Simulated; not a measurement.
## Effect of biaxial strain −0.83 %, plane normal [111], relaxed out of plane on InAs

Take InAs in the zinc blende structure (space group F-43m, No. 216; a = 6.186 Å) as the base. Axes: x, y, z lie along the cube axes.

The change: compressive biaxial strain of 0.83 % in the plane normal to [111], as in epitaxy on a mismatched substrate; the out-of-plane cell vector and the atoms relax.

Calculations: PBE, without spin-orbit coupling. Γ-centred 9×9×9 mesh, Fermi–Dirac width 0.05 eV.

```json
[
 {"quantity": "volume per atom", "base": "29.59 Å³", "changed": "29.25 Å³", "shift": "-0.346 Å³"},
 {"quantity": "space group", "base": "F-43m (No. 216)", "changed": "R3m (No. 160)", "shift": "–"},
 {"quantity": "shortest interatomic distance", "base": "2.679 Å", "changed": "2.666 Å", "shift": "-0.013 Å"},
 {"quantity": "energy relative to the base (free energy F)", "base": "0 meV/atom", "changed": "+1.4 meV/atom", "shift": "+1.4 meV/atom"},
 {"quantity": "band gap", "base": "zero", "changed": "zero", "shift": "–"},
 {"quantity": "out-of-plane strain (rough)", "base": "–", "changed": "+0.49 %", "shift": "–"}
]
```

Final structure (turned so that z lies along the plane normal):

```yaml
crystal:
  lattice:
    - [4.33809, 0.00000, 0.00000]
    - [2.16905, 3.75690, 0.00000]
    - [2.16905, -1.25230, 3.58928]
  atoms:
    - { symbol: In, position: [0.99859, 0.00071, 0.00212] }
    - { symbol: As, position: [0.50141, 0.24929, 0.74788] }
```

The mesh was chosen for an insulator and is coarse for the gapless case. Without a gap, meshes like the base's 9×9×9 leave anisotropic stresses uncertain by several tenths of a GPa, and small strain energies with them. Stability against distortions was not tested. All final runs are without spin polarisation. The zero or small gap of InAs can change with the level of theory.
